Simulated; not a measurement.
# A hop of interstitial Cu in KCl (Fm-3m), charge state +1

Consider interstitial Cu in KCl (Fm-3m), charge state +1. These are PBE, PAW (plane waves to 420 eV) values and carry that method's errors.

64-site cell at the relaxed PBE lattice, the Γ point alone, smearing 0.01 eV, spin-restricted, no finite-size correction. No zero-point or tunnelling terms. The charge state is imposed; whether it is stable for some Fermi level was not computed. Sites that were not tried may lie lower.

Barriers: single points on a 2×2×2 k-point mesh shifted by half a step at the bands' geometries.

| Route | Start site over the lowest site run (eV) | Hop (Å) | Forward barrier (eV) | Backward barrier (eV) | Neighbours at the start | Neighbours at the saddle | Saddle order | Forward, on the band's own sampling (eV) |
|---|---|---|---|---|---|---|---|---|
| Cu hops directly between neighbouring interstitial voids, and the ions around it relax | 0.00 | 3.19 | 0.30 | 0.30 | 4 Cl at 2.38 Å | 2 Cl at 2.11 Å | not checked, on a symmetry element | 0.31 |

Paths come from nudged elastic bands with a climbing image.  A band can be held on a symmetry element, so unchecked saddle points there may be too high. 2 more band(s) gave no usable saddle point.
